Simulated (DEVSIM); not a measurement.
Structure: Mo/Ta2O5/p-Ge capacitor, at 400 K.

Layer 1 from the left is Ta2O5, thickness (nm) 14.0. Layer 2 from the left is Ge, thickness (nm) 1700, Na (cm⁻³) 6e15.

Metal gate on the left, work function 4.6 eV. Fixed charge at the semiconductor interface -4e11 cm⁻² (in units of +e); no interface traps.

Constants are typed, rounded textbook-type inputs, not results; the design itself was drawn at random and stands for no fabricated device. Values at 300 K; Nc and Nv go as T^1.5, mobilities as T to minus their exponent, the gap by Varshni's rule with the affinity fixed.

Ta2O5: gap (eV) 4.4, affinity (eV) 3.3, permittivity 24. Ge: gap (eV) 0.664, affinity (eV) 4, permittivity 16, Nc (cm⁻³) 1.04e19, Nv (cm⁻³) 6e18, Varshni α (eV/K) 0.000477, Varshni β (K) 235.

Simulated with DEVSIM: 1D Poisson equation in equilibrium, Boltzmann statistics, complete ionisation; no quantum confinement or tunnelling. Metal contacts follow the ideal Schottky-Mott rule: no Fermi-level pinning, no interface dipoles.

Problem. What does the simulation give for the flat-band voltage, the threshold voltage (band bending 2φF), the minimum of the low-frequency capacitance?

Solution. flat-band voltage 0.27 V; threshold voltage (band bending 2φF) 0.38 V; minimum of the low-frequency capacitance 0.134 μF/cm².
